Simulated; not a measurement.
# ZrC under a change: Zr interstitial (started 1.84 Å from the nearest host atom), symmetric start

The parent structure is a 16-atom supercell of ZrC in the rock salt structure (space group Fm-3m, No. 225; a = 4.709 Å) at its relaxed geometry.

One thing is altered: a neutral Zr interstitial (started 1.84 Å from the nearest host atom), symmetric start, atoms relaxed at fixed cell.

The values are results of PBE (plane waves to 420 eV, PAW, no SOC), not measurements. Γ-centred 6×6×6 mesh, Fermi–Dirac width 0.05 eV.

The pressure goes from zero to 29.9 GPa and the largest displacement of a host atom from its site in the perfect cell is 0.32 Å. The final site of the added atom is 4 C at 2.11 Å (tetrahedral).

Final structure:

```
Zr9C8
1.0
    0.00000     4.70874     4.70874
    4.70874     0.00000     4.70874
    4.70874     4.70874     0.00000
C Zr
8 9
Cartesian
 -0.04246  -0.04246  -0.06510
  2.39684   2.39684  -0.06510
  2.39623  -0.04186   2.37320
  4.75459   2.30852   2.28525
 -0.04186   2.39623   2.37320
  2.30852   4.75459   2.28525
  2.30811   2.30811   4.73180
  4.75500   4.75500   4.73180
  2.53795   2.53795   2.51531
  4.52516   4.52516   2.51531
  4.52431   2.53881   4.50159
  7.05993   4.71192   4.68920
  2.53881   4.52431   4.50159
  4.71192   7.05993   4.68920
  4.71195   4.71195   7.03721
  7.05990   7.05990   7.03721
  1.17719   1.17719   1.15276
```

The cell is small, so the values are those of an ordered compound at a high defect concentration; dilute-limit values will differ. The added atom started off the tetrahedral site (space group Imm2) and relaxed onto it (F-43m). No symmetry-breaking displacement was tried, so it may sit on a saddle. All final runs are without spin polarisation. The defect cell is not spin-polarised.

The program is an electronic-structure code.
